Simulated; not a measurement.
The reference is MgO in the rock salt structure (space group Fm-3m, No. 225; a = 4.2544 Å). Axes: x, y, z lie along the cube axes.

Modification: tensile biaxial strain of 1.16 % in the plane normal to [110], as in epitaxy on a mismatched substrate; the out-of-plane cell vector and the atoms relax.

Levels (PAW, earlier PAW set): PBE (420 eV, no spin-orbit coupling); PBE+SOC (420 eV, noncollinear with spin-orbit coupling).

The geometry is relaxed with PBE.

PBE valence-band top at Γ: 0.00, -0.04, -0.12 eV
PBE lowest conduction level above the VBM at special points: Γ 4.23 eV; R 7.51 eV; S 7.61 eV; X 9.00 eV
PBE gap character: direct at Γ
PBE pressure: -2.66 GPa

With PBE+SOC at the same geometry, the valence-band top at Γ (three highest Kramers pairs, from the VBM) changes from 0.00, -0.04, -0.12 eV to 0.00, -0.05, -0.12 eV; the lowest conduction level above the VBM at special points becomes Γ 4.23 eV; R 7.51 eV; S 7.60 eV; X 9.00 eV (PBE: Γ 4.23 eV; R 7.51 eV; S 7.61 eV; X 9.00 eV); the gap character stays direct at Γ; the pressure remains -2.66 GPa.

A biaxial case was relaxed in a doubled cell and then solved in the primitive one. Single points use the geometry relaxed with PBE. The spin-orbit shifts are approximate. No phonon test of stability was made. k-point labels follow each cell's own Brillouin zone.
